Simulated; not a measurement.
The reference is ZnSiP$_{2}$ in the chalcopyrite structure (space group I-42d, No. 122).

```yaml
crystal:
  lattice:
    - [-2.70926, 2.70926, 5.26983]
    - [2.70926, -2.70926, 5.26983]
    - [2.70926, 2.70926, -5.26983]
  atoms:
    - { symbol: Zn, position: [0.00000, 0.00000, 0.00000] }
    - { symbol: Zn, position: [0.75000, 0.25000, 0.50000] }
    - { symbol: Si, position: [0.50000, 0.50000, 0.00000] }
    - { symbol: Si, position: [0.25000, 0.75000, 0.50000] }
    - { symbol: P, position: [0.87500, 0.85768, 0.48268] }
    - { symbol: P, position: [0.14232, 0.62500, 0.01732] }
    - { symbol: P, position: [0.37500, 0.39232, 0.51732] }
    - { symbol: P, position: [0.60768, 0.12500, 0.98268] }
```

Cartesian axes are those of the cell as printed.

Level of theory: PBE (PAW; 420 eV plane waves; no spin-orbit coupling).

It is then changed as follows: the cell is scaled by 1.0075 in all directions; the atoms relax in the strained cell.

Predict the stress tensor and what it implies for the stiffness.

Stress of the strained cell less that of the base (GPa, compression positive):
```
  -1.79    0.00    0.00
   0.00   -1.79    0.00
   0.00    0.00   -1.81
```

Then B = −ΔP/(ΔV/V₀) with ΔV/V₀ = 0.0227 gives secant stiffness values (nonlinear terms included at this strain): B (at held cell shape, above the free-shape value) ≈ 79 GPa.

Stability against distortions was not tested.
